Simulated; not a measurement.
O on the P site (O_P) in zinc-blende GaP: one set of geometries, relaxed with PBE, evaluated (PAW, plane waves to 420 eV, 500 eV under r2SCAN) with PBE, r2SCAN.

Cell and caveats: 64-site cell; 2×2×2 shifted k-points; start: the P site; charged states image-corrected; not converged in cell size.

```tsv
quantity	PBE	r2SCAN
host gap (eV)	1.57	1.89
ε(+1/0) above the VBM (eV)	0.78	1.01
ε(0/−1) above the VBM (eV)	1.08	1.35
neutral formation energy against O2 molecule in a box, black phosphorus (eV)	-0.23	0.20
largest moment on one atom at charge 0 (μB)	0.03	0.03
```

PBE narrows the gap by 0.32 eV against r2SCAN, the highest level run, and puts the levels shown 0.25 eV lower above the valence-band maximum on average (from the rounded values).

The program is an electronic-structure code.
